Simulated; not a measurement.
The parent structure is Ba in the bcc (W type) structure (space group Im-3m, No. 229).

```xyz
1
Lattice="-2.4408 2.4408 2.4408 2.4408 -2.4408 2.4408 2.4408 2.4408 -2.4408" Properties=species:S:1:pos:R:3 pbc="T T T"
Ba     0.0000     0.0000     0.0000
```

The other end (x = 1) is Sr in the bcc (W type) structure (space group Im-3m, No. 229; a model cell): 51.09 Å³/atom, gap zero; this end may not be an ambient phase.

Level of theory: Kohn–Sham DFT with the PBEsol functional, run with PAW and 420 eV plane waves, spin-orbit coupling left out, earlier PAW set.

For the base:

* **Shortest interatomic distance**: 4.228 Å
* **Band gap**: zero

One thing is altered: Sr replaces 25.0 % of the Ba, ordered in a cell of 4 atoms (starting symmetry Fm-3m) and fully relaxed.

Starting positions in the primitive face-centred cubic cell:

```
ATOMIC_POSITIONS crystal
  Ba 0.00000 0.00000 0.00000
  Ba 0.25000 0.25000 0.25000
  Sr 0.50000 0.50000 0.50000
  Ba 0.75000 0.75000 0.75000
```

Problem. How does this affect the shortest interatomic distance?

Solution. The shortest interatomic distance drops by 0.0433 Å to 4.184 Å.

Problem. How does this affect the band gap?

Solution. The band gap remains zero.

Each cell is one ordered arrangement of few atoms, which overstates ordering effects compared with a random alloy. No phonon test of stability was made. This is not the structure that Sr has at room temperature and ambient pressure.
